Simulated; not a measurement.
# CuAu, response to strain

Take CuAu (space group P4/mmm, No. 123; a = 2.813 Å, c = 3.593 Å; relaxed with 0.1 eV smearing) as the base. Axes: x, y, z lie along a, b, c of the conventional cell.

Strains are applied to the cell and any free atomic positions relax.

Computed with PBEsol, no SOC.

Candidates:
(a) uniaxial strain ε_xx = +2.00 %
(b) uniaxial strain ε_xx = +1.00 %
(c) uniaxial strain ε_xx = −2.50 %

Notes on the quantities. energy relative to the base: free energy F.

### Question
Order them by energy relative to the base, lowest first.

### Answer
(b) uniaxial strain ε_xx = +1.00 % (+0.9 meV/atom), (a) uniaxial strain ε_xx = +2.00 % (+3.4 meV/atom), (c) uniaxial strain ε_xx = −2.50 % (+6.5 meV/atom)

Stability against distortions was not tested. The final runs are not spin-polarised.
